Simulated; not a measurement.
# ZnS, response to strain

Base system: ZnS in the zinc blende structure (space group F-43m, No. 216).

```
CELL_PARAMETERS angstrom
      0.00000     2.72172     2.72172
      2.72172     0.00000     2.72172
      2.72172     2.72172     0.00000
ATOMIC_POSITIONS crystal
  Zn 0.00000 0.00000 0.00000
  S  0.25000 0.25000 0.25000
```

Cartesian axes are those of the cell as printed.

Strains are applied to the cell and any free atomic positions relax; under biaxial strain the out-of-plane vector relaxes too.

The values are results of PBE (plane waves to 420 eV, PAW, no spin-orbit coupling), not measurements.

Notes on the quantities. energy relative to the base: free energy F.

```tsv
biaxial strain, plane normal [111], relaxed out of plane (%)	energy relative to the base (meV/atom)
0	0.0
0.42	0.3
0.83	1.2
1.25	?
1.67	5.0
2.08	7.7
2.5	11.0
```

Fit ΔE = Aε² + Bε³ (ε in %) to the rows shown and predict the withheld row.

Least squares on the printed values gives A = 1.84 and B = -0.031 meV/atom (largest residual 0.0 meV/atom); this predicts 2.8 meV/atom, and the run gives 2.8 meV/atom, in agreement.

Whether these cells are dynamically stable was not tested.

The program is a quantum-chemistry and plane-wave code.
